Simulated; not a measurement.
**By hand: formation energy of the neutral 3 Te_i + 3 V_Te in Te (P3₁21)**

This concerns the formation energy of the neutral 3 Te_i + 3 V_Te in Te (P3₁21). Reaction: 12 Te (P3₁21) → cell A.

A: a supercell of 12 sites of Te (P3₁21) with three empty Te sites amid 2 Te; two times Te off the lattice sites (4 Te at 2.78–3.15 Å); Te off the lattice sites (4 Te at 2.78–3.11 Å); the closest two of these centres are 1.3 Å apart, the farthest 3.7 Å; partly filled levels (a metallic host or states in the gap) with PBE; spin state with PBE: run without spin.

Method: PAW, neutral cells at 0 K with nuclei at rest, on structures from PBE+D3(BJ). The program runs with its PAW set soft_1. Other levels take these structures. The lattices are those relaxed with PBE+D3(BJ), so at other levels the solids can be strained. A dispersion term (D3(BJ), or D4 for r2SCAN) was computed beside these levels and is taken off wherever the name lacks it. Spin-orbit coupling is left out. The cell is small for its defects, so this is an ordered compound on the host's lattice rather than an isolated defect. Cell A has symmetry C2 and got no random move, so less symmetric positions, which may lie lower, weren't tried.

Total energies of the cells in eV, at zero smearing width. They compare only within one column; the weights balance every element.

```
cell                   atoms  weight        r2SCAN
---------------------  -----  ------  ------------
A: Te:3 Te_i + 3 V_Te     12      +1  -83935.84228
Te (P3₁21)                12      −1  -83938.42577
```

r2SCAN: (-83935.84228) − (-83938.42577) = 2.583 eV.
